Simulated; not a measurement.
We look at the energy of one form of MgHClO over another. The value is E(A) − E(B), in meV per atom.

A: MgHClO (P2₁/m), 8 atoms in the cell; this is a structure built by hand that this text hasn't matched to a measured one, k-point mesh 10×6×6 on the run's own vectors.
```yaml
crystal:
  lattice:
    - [0.00000, -3.38936, 0.00000]
    - [-5.86511, 0.00000, 0.93030]
    - [1.01454, 0.00000, -5.76470]
  atoms:
    - { symbol: Mg, position: [0.25000, 0.01465, 0.22194] }
    - { symbol: Cl, position: [0.75000, 0.74098, 0.33320] }
    - { symbol: O, position: [0.75000, 0.17080, 0.14286] }
    - { symbol: H, position: [0.75000, 0.34475, 0.19853] }
    - { symbol: Mg, position: [0.75000, 0.98535, 0.77806] }
    - { symbol: O, position: [0.25000, 0.82920, 0.85714] }
    - { symbol: H, position: [0.25000, 0.65525, 0.80147] }
    - { symbol: Cl, position: [0.25000, 0.25902, 0.66680] }
```

B: MgHClO (P3m1), 4 atoms in the cell; this is a structure built by hand that this text hasn't matched to a measured one, k-point mesh 12×12×6 on the run's own vectors.
```yaml
crystal:
  lattice:
    - [3.36419, 0.00000, 0.00000]
    - [-1.68209, 2.91347, 0.00000]
    - [0.00000, 0.00000, 5.17401]
  atoms:
    - { symbol: Mg, position: [0.00000, 0.00000, 0.02337] }
    - { symbol: O, position: [0.33333, 0.66667, 0.17537] }
    - { symbol: H, position: [0.33333, 0.66667, 0.36422] }
    - { symbol: Cl, position: [0.66667, 0.33333, 0.70555] }
```

All numbers come from an electronic-structure code, plane waves with PAW, the program's default PAW set, cutoff 420 eV, 500 eV for r2SCAN. The structures are at rest with PBE+D3(BJ); other levels are single points on them. HSE06 runs on coarser k-point meshes, mended by the PBE difference between the two meshes. Neutral cells; Fermi-Dirac smearing of at most 0.05 eV in the solids, energies taken to zero width. The lattices are those relaxed with PBE+D3(BJ), so at other levels the solids can be strained, which adds to the spread. A dispersion term (D3(BJ), or D4 for r2SCAN) was computed beside these levels and is taken off wherever the name lacks it. No zero-point or thermal terms. No structure search was made; lower ones may exist.

Problem. What value does HSE06 give?

Solution. -39 meV/atom for A less B, so MgHClO (P2₁/m) (A) lies lower.

Problem. List the value at the remaining levels and say how far they part.

Solution. 
```
Level       value (meV/atom)  less HSE06
----------  ----------------  ----------
PBE                      -38           1
PBE+D3(BJ)               -21          18
r2SCAN+D4                -25          14
```

The levels shown span 18 meV/atom, from HSE06 (-39) to PBE+D3(BJ) (-21).
